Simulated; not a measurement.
Consider AlAs in the zinc blende structure (space group F-43m, No. 216; a = 5.677 Å).

Method: r2SCAN/PAW, scalar-relativistic without spin-orbit coupling, earlier PAW set.

Base values:

| Property | Result |
|---|---|
| Gap character | indirect, Γ → X |
| Volume per atom | 22.86 Å³ |
| Width of the top valence band | 2.85 eV |
| Band gap | 1.81 eV |

Modification: full substitution Al → Ga, then cell and atoms are relaxed.

### Question
Predict the new gap character, volume per atom, width of the top valence band and band gap.

### Answer
The gap character changes from indirect, Γ → X to direct at Γ; the volume per atom drops by 0.13 Å³, from 22.86 Å³ to 22.73 Å³; the width of the top valence band rises by 0.55 eV, from 2.85 eV to 3.40 eV; the band gap decreases by 0.845 eV, from 1.81 eV to 0.97 eV.

No phonon test of stability was made.
